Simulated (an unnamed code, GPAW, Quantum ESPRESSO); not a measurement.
Code comparison for MnCrB2 (Amm2, 4 atoms in the cell)

Self-consistent single point, at a second geometry (lattice scaled by 0.98). First geometry:

```
CELL_PARAMETERS angstrom
      2.93119     0.00000     0.00000
      0.00000     1.48429     3.87414
      0.00000    -1.48429     3.87414
ATOMIC_POSITIONS crystal
  Mn 0.00000 0.14456 0.14456
  Cr 0.50000 0.85707 0.85707
  B  0.50000 0.56624 0.56624
  B  0.00000 0.43213 0.43213
```
Moments meant for the start (each program seeds them in its own way; μB, in the order of the atoms Mn Cr B B): 4.0 3.0 0.0 0.0.

Shared settings, as the unnamed code writes them: kpoints.mp_grid.grid = 7 7 7; scf.occupations.method = gaussian; scf.occupations.width = 0.1 eV. Potentials and cutoffs stand in the table.

```tsv
code	model	ΔF from the first geometry (meV/atom)	pressure (GPa)	largest force (eV/Å)	size of the net moment (μB/atom)	cutoff
GPAW	PBEsol, GPAW PAW datasets PBEsol (made by gpaw-setup)	0.2	–	0.449	0.41	950 eV
unnamed code	PBEsol, PAW files made with PBE	-6.9	6.43	0.438	0.41	default
Quantum ESPRESSO	PBEsol, SSSP 1.1.2 efficiency (PBE) pseudopotentials	-7.8	6.14	0.421	0.42	50 Ry
```

Size of the force on each atom (eV/Å): Sizes of forces hide their directions.

```
code                Mn1    Cr2     B3     B4
----------------  -----  -----  -----  -----
GPAW              0.286  0.334  0.449  0.172
unnamed           0.316  0.251  0.438  0.129
Quantum ESPRESSO  0.309  0.251  0.421  0.139
```

A dash marks a value that a program does not give, or that is left out as unsure.

On the unnamed code's run: the moments of Mn and Cr started and ended parallel. An antiparallel order of the two is possible too, but was not tried here.

The spread over the programs that give each value: ΔF from the first geometry within 8.0 meV/atom; pressure within 0.29 GPa; largest force within 0.028 eV/Å; size of the net moment within 0.01 μB/atom.

The unnamed code's pressure is given at a fixed set of plane waves, as the other plane-wave codes print theirs; with its correction for the finite basis it is 6.72 GPa (the shift of 0.29 GPa shows how far the cutoff is from converged). The pressure of GPAW is left out: its cutoff lies under the one at which its stress was checked. In the force vectors, GPAW (by 0.083) lies more than 0.08 eV/Å from the median of the plane-wave programs. GPAW's Cr dataset has only 6 valence electrons, with 3s and 3p frozen in the core (27 electrons in the cell, against 35 in Quantum ESPRESSO), so its ΔF and forces aren't a like-for-like test of the codes.

The starting cell comes from a database of computed structures (which also holds hypothetical and non-ambient phases and stackings), without a prior relaxation at this level. For this run, on top of that: lattice scaled by 0.98.

Keys are those of the unnamed code.
